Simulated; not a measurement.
Consider the following.

```
Au
1.0
    0.02778     2.05685     2.05685
    2.05685     0.02778     2.05685
    2.05685     2.05685     0.02778
Au
1
Cartesian
  0.00000   0.00000   0.00000
```

All values below come from PBEsol, rigid bands (plane waves, PAW, scalar-relativistic). Condition of this run: uniaxial stress along [111] of -1 GPa (compression positive) (the target of the relaxation). How the cell was made: cell and atoms relaxed with PBEsol, then loaded as said.

Task: Predict the product ρ₀λ of resistivity and mean free path that follows from the Fermi surface's area.

Result: 8.4 ×10⁻¹⁶ Ω·m².

Task: And the Drude plasma energy and the root-mean-square Fermi velocity at 300 K?

Result: 8.9 eV; 1.3e6 m/s.

A metal at this level (no band gap); rigid bands, thermally averaged at 300 K, both spins. Spin-orbit coupling is left out, which matters with elements this heavy. τ is one relaxation time for all states; the product of resistivity and mean free path takes one path for all states instead.
